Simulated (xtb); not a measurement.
xtb 6.7.1, GFN2-xTB: Mg(fmdH)(nacnac)(dme), 45 atoms. The geometry is a generated start, not checked to be a minimum at this level.

```
Quantity                  Result
-----------------  -------------
run flags                 --grad
method                  GFN2-xTB
--acc                1 (default)
--etemp (K)        300 (default)
basis functions              108
valence electrons            108
```

One run each on 1 thread. Values of broydamp tried: 0.02, 0.05, 0.1, 0.2, 0.4 (default), 0.6, 0.8, 1.

Predict the course of the SCC iterations along this series.

Fewest SCC iterations, within one of each other: 0.2 with 14, 0.4 (default) with 13, 0.6 with 13, 0.8 with 14. The count rises to 21 at 0.02. All converge to one solution.

| broydamp | SCC iterations | end |
|---|---|---|
| 0.02 | 21 | same solution |
| 0.05 | 19 | same solution |
| 0.1 | 17 | same solution |
| 0.2 | 14 | same solution |
| 0.4 (default) | 13 | same solution |
| 0.6 | 13 | same solution |
| 0.8 | 14 | same solution |
| 1 | 16 | same solution |
